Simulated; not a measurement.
Seebeck coefficient (μV/K, mean over directions) of n-type KZnF$_{3}$ (Pm-3m) against carrier density, PBEsol, rigid bands. Computed gap 3.71 eV; densities at which minority carriers matter at this gap, or further valleys turn the trend, are left out. Conductivity mass 0.45 mₑ (harmonic mean over directions), N_c = 7.9e18 cm⁻³ at 300 K.

```
electron density       300 K       500 K
----------------  ----------  ----------
1e16 cm⁻³               -784        -851
1e17 cm⁻³               -586        -653
1e18 cm⁻³         (withheld)  (withheld)
3e18 cm⁻³               -296        -361
1e19 cm⁻³               -199        -261
3e19 cm⁻³               -122        -175
1e20 cm⁻³                -61         -97
3e20 cm⁻³         (withheld)         -50
1e21 cm⁻³                -14         -24
```

Fill in the missing entries.


- 1e18 cm⁻³, 300 K: -389
- 1e18 cm⁻³, 500 K: -455
- 3e20 cm⁻³, 300 K: -30

Rigid bands with a gap fixed in temperature, one relaxation time for all states, no polarons or phonon drag, and whether or not such doping can be reached. Spin-orbit coupling is left out.

Formula and space group known from diffraction (Crystallography Open Database), not checked to be the room-temperature form: KZnF3 (Pm-3m).
